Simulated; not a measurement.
Base system: GaP in the zinc blende structure (space group F-43m, No. 216; a = 5.506 Å). Axes: x, y, z lie along the cube axes.

All numbers come from plane-wave PAW DFT at the PBE level (unnamed code 420 eV), without spin-orbit coupling.

For the base:

- Volume per atom = 20.86 Å³
- Valley order = Γ 1.58 eV; L along ⟨111⟩ 1.58 eV; a point along ⟨100⟩, about 1.0 Å⁻¹ from Γ 1.64 eV

Perturbation: biaxial strain −1.50 %, plane normal [001], relaxed out of plane (Cartesian); in-plane vectors clamped, the third vector and the atoms free.

Predict the new volume per atom and valley order.

The volume per atom decreases by 0.368 Å³, from 20.86 Å³ to 20.50 Å³; the valley order (the lowest conduction-band minima on the path, energy above the VBM, named in the base's zone) becomes a point along [010], about 1.0 Å⁻¹ from Γ 1.49 eV; L along [111] 1.57 eV; Γ 1.66 eV; a point along [001], about 1.0 Å⁻¹ from Γ 1.72 eV (base: Γ 1.58 eV; L along ⟨111⟩ 1.58 eV; a point along ⟨100⟩, about 1.0 Å⁻¹ from Γ 1.64 eV).

No phonon test of stability was made.
